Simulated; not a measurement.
# By hand: formation energy of SrTiO3 (I4/mcm) from the elements

This concerns the formation energy of SrTiO3 (I4/mcm) from the elements. Reaction: Ti (hcp) + Sr (fcc) + 3/2 O2 (gas) → SrTiO3 (I4/mcm). The sign is products less reactants. The value is per atom of the solid.

SrTiO3 (I4/mcm), 10 atoms in the cell; this is a cell whose start was taken from, or built on, an entry of a structure database, and that this text hasn't matched to a measured one; spin state with PBE: run without spin. Conventional cell: a = 5.5564 Å, b = 5.5564 Å, c = 7.8914 Å, α = 90.00°, β = 90.00°, γ = 90.00°.

Setting: static, neutral cells (PAW) whose structures rest at the PBE level. The program runs with its default PAW set. Other levels take these structures. The lattices are those relaxed with PBE, so at other levels the solids can be strained, which adds to the spread. A dispersion term (D3(BJ), or D4 for r2SCAN) was computed beside these levels and is taken off wherever the name lacks it.

Total energies of the cells in eV, at zero smearing width. They compare only within one column; the weights balance every element.

```csv
cell,atoms,weight,r2SCAN,PBE+D3(BJ)
SrTiO3 (I4/mcm),10,+1,-15549.41412,-15511.57950
Ti (hcp),2,−1,-5008.73695,-5000.53140
Sr (fcc),1,−2,-3555.11296,-3544.41682
O2 (gas),2,−3,-1131.96020,-1129.94420
```

r2SCAN: (-15549.41412) − (-5008.73695) − 2 × (-3555.11296) − 3 × (-1131.96020) = -34.571 eV; dividing by 10 atoms gives -3.46 eV/atom.

PBE+D3(BJ): (-15511.57950) − (-5000.53140) − 2 × (-3544.41682) − 3 × (-1129.94420) = -32.382 eV; dividing by 10 atoms gives -3.24 eV/atom.

What follows from the r2SCAN value: A formula unit of SrTiO3 has 5 atoms, so it forms with -3.4571 × 5 = -17.285 eV, or -1667.7 kJ/mol at 96.485 kJ/mol per eV.
